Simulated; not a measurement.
**Migration barriers: S-vacancy pair in zinc-blende InP, neutral cell**

Consider S-vacancy pair (S on one host P site, one P site vacant) in zinc-blende InP, neutral cell. Calculation: PBE, PAW (plane waves to 420 eV).

Settings: 64 host sites, the relaxed PBE lattice, one k-point at (0.250, 0.250, 0.250), smearing 0.05 eV, spin-restricted, no image-charge correction. Energies are static. PBE gaps are too small, and in this host the defect's levels may merge with the bands. The charge state is imposed; whether it is stable for some Fermi level was not computed. Forms of the defect that were not tried may lie lower. On the k-point mesh the defect's levels are only partly filled at one site or more.

Barriers: single points on a 2×2×2 k-point mesh shifted by half a step at the bands' geometries (they differ from the bands' own by up to 0.14 eV, and are uncertain by about as much).

| Route | Start site over the lowest site run (eV) | Hop (Å) | Forward barrier (eV) | Backward barrier (eV) | Neighbours at the start | Neighbours at the saddle | Saddle order | Forward, on the band's own sampling (eV) |
|---|---|---|---|---|---|---|---|---|
| a nearby P atom hops onto the vacant site (S-vacancy distance between ideal sites 4.21 Å throughout) | 0.00 | 3.95 | 1.48 | 1.48 | In at 2.57, In at 2.58, In at 2.59, In at 2.61 Å | In at 2.57, In at 2.61, In at 2.68, In at 2.94 Å | first order | 1.62 |

Paths come from CI-NEB runs.   A further band (a nearby P atom hops onto the vacant site (S-vacancy distance between ideal sites 4.21 → 7.30 Å), 3.95 Å) gave 1.81 eV forward on its own sampling, 1.81 eV above the lowest site run, but at one of its points the charge lies in the host's bands or the defect's levels are part-filled, so it is not taken as a result. 1 more band(s) gave no usable saddle point.
